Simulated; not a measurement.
Cell and atoms of alpha cristobalite, Si on a O site: The frame is taken from a snapshot of dynamics held at 1050 K (mean kinetic temperature of the stretch 1023 K), run with the CHGNet potential and a short-range wall. The name is that of the starting crystal, which the dynamics can distort; the cell is held at a set size, which can lie a per cent or two off the relaxed lattice, and any defect was built in by hand and is neutral. The stretch lasted under a few ps.

```xyz
48
Lattice="10.1577 0.0000 0.0000 0.0000 10.1577 0.0000 0.0000 0.0000 7.0929" Properties=species:S:1:pos:R:3 pbc="T T T"
Si     4.0701     0.7085     5.1560
Si     1.4537     3.6068     1.6093
Si     4.0385     3.1258     3.5082
Si     1.1233     1.0444     6.7959
O      2.5172     0.9849     5.7864
O      4.0395     1.3451     3.6672
O      3.0803     3.6137     2.2381
Si     3.2524     4.0235     5.7191
O      1.0856     9.8979     0.6207
O     10.0333     1.1119     5.7440
O      1.1164     2.2146     0.7730
O      5.4923     3.4817     3.0310
Si     3.7839     6.2186     5.5824
Si     1.1687     8.8558     1.9326
Si     3.9007     8.3605     3.3886
Si     1.3705     6.6051     0.1195
O      2.9620     7.0415     6.6871
O      3.5571     6.9000     3.9730
O      2.6144     9.2104     2.7523
O      4.1983     9.2696     4.8275
O      1.3644     4.9314     0.6470
O      0.1834     6.7529     6.0872
O      1.0430     7.3019     1.4849
O      5.1532     8.5489     2.5532
Si     8.5714     1.4935     5.2880
Si     6.3420     4.2025     1.7681
Si     8.9356     4.0601     3.4568
Si     6.2218     1.5183     0.1522
O      7.7430     1.6339     6.5239
O      8.5136     2.8237     4.4134
O      7.8798     4.2613     2.2421
O      8.9632     5.4078     4.3129
O      6.3040     0.6293     1.4745
O      5.2312     1.0022     6.2661
O      6.1653     3.0535     0.6383
O      0.3739     3.8183     2.8283
Si     8.9269     6.5783     5.4254
Si     6.2916     9.1302     1.6606
Si     8.7502     9.1697     3.5834
Si     6.2264     6.7029     0.0376
O      7.9600     6.4510     6.7261
O      8.7752     7.9289     4.5579
O      7.6015     8.8075     2.4962
O      8.1539     0.3876     4.1410
O      5.8619     5.6827     1.4265
O      5.3737     6.3721     5.8286
O      6.3683     8.3244     0.2960
O      0.0676     9.2717     2.9728
```

Computed with PBE, scalar-relativistic without spin-orbit coupling (plane waves to 420 eV, PAW). Sampling: a 2×2×3 Γ-centred mesh; Fermi-Dirac width 0.01 eV; collinear spin, started from moments on atoms next to the defect (it ended at a net 0.0 μB but an absolute magnetization of 1.13 μB, so this is a broken-symmetry state whose up and down spin densities cancel, not a closed shell; no other start was tried, so the spin state can be metastable).

What static pressure (without the ions' kinetic part) does the frame have on this sampling and cutoff?

1.89 GPa

Predict the force on each atom.


| atom | Fx | Fy | Fz |
|---|---|---|---|
| Si1 | -3.07 | -2.10 | -0.03 |
| Si2 | 1.11 | 0.45 | 0.55 |
| Si3 | -2.36 | -1.63 | 0.47 |
| Si4 | 2.01 | -0.68 | -2.47 |
| O5 | -0.24 | 0.17 | 1.23 |
| O6 | 0.59 | 3.43 | 0.01 |
| O7 | -2.32 | -0.63 | -0.39 |
| Si8 | 0.30 | -1.59 | -0.77 |
| O9 | -0.12 | -2.51 | 1.09 |
| O10 | 2.54 | -0.35 | 0.96 |
| O11 | 0.31 | 2.50 | 1.21 |
| O12 | 2.37 | 1.67 | -0.70 |
| Si13 | -0.67 | 0.61 | -3.94 |
| Si14 | 2.63 | 2.57 | -0.33 |
| Si15 | -3.92 | 2.62 | 4.59 |
| Si16 | 0.61 | -3.76 | -1.31 |
| O17 | -2.95 | 0.29 | 1.48 |
| O18 | 0.11 | -1.25 | 1.32 |
| O19 | -0.80 | -1.89 | -1.34 |
| O20 | 0.12 | -0.66 | -0.56 |
| O21 | 0.15 | 1.58 | -1.17 |
| O22 | 4.09 | -0.05 | 1.77 |
| O23 | -0.25 | 1.46 | 1.20 |
| O24 | 0.85 | -0.67 | -1.60 |
| Si25 | 1.87 | -0.94 | -4.57 |
| Si26 | -0.28 | -2.80 | 1.62 |
| Si27 | 1.80 | -0.98 | -0.78 |
| Si28 | 5.58 | 2.95 | 2.78 |
| O29 | -4.11 | -0.52 | 4.27 |
| O30 | 0.31 | 1.87 | -0.88 |
| O31 | 0.68 | -0.06 | 0.01 |
| O32 | -0.13 | 0.17 | 0.61 |
| O33 | -0.49 | -1.94 | 0.32 |
| O34 | -4.07 | -1.15 | -3.93 |
| O35 | -0.90 | 1.38 | -0.55 |
| O36 | -1.48 | -0.12 | 0.47 |
| Si37 | -1.20 | 0.44 | -0.58 |
| Si38 | 2.11 | 2.44 | 0.80 |
| Si39 | -1.55 | -0.18 | -0.86 |
| Si40 | 4.42 | -0.60 | 1.23 |
| O41 | -3.16 | -0.54 | 0.10 |
| O42 | -0.57 | -0.50 | 1.26 |
| O43 | 1.34 | -0.63 | -0.38 |
| O44 | 0.08 | 0.36 | 1.23 |
| O45 | -0.11 | 2.73 | -2.88 |
| O46 | 0.58 | -0.04 | 0.26 |
| O47 | -1.15 | -1.43 | -1.22 |
| O48 | -0.66 | 0.50 | 0.37 |
(forces in eV/Å)
